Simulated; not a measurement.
Here is the system:

```
CELL_PARAMETERS angstrom
      4.00923     0.00000     0.00000
      0.00000     4.00923     0.00000
      0.00000     0.00000     5.03540
ATOMIC_POSITIONS crystal
  Sn 0.50000 0.00000 0.21559
  Sn 0.00000 0.50000 0.78441
  O  0.00000 0.00000 0.00000
  O  0.50000 0.50000 0.00000
```

No spin polarisation.

Level of theory: r2SCAN+rVV10, PAW, 500 eV (no spin-orbit coupling). Settings: 9×9×7 k-points, 0.05 eV Fermi–Dirac smearing.

Problem. Predict the band gap, gap character and pressure.

Solution. 
```json
{
 "band_gap": "1.32 eV",
 "gap_character": "indirect, k = (0.111, 0.111, 0) in the run's primitive reciprocal basis → M",
 "pressure": "-6.6 GPa"
}
```

Each relaxation kept the symmetry of its starting cell; stability was not tested. The cell may lie outside the range where this phase exists.
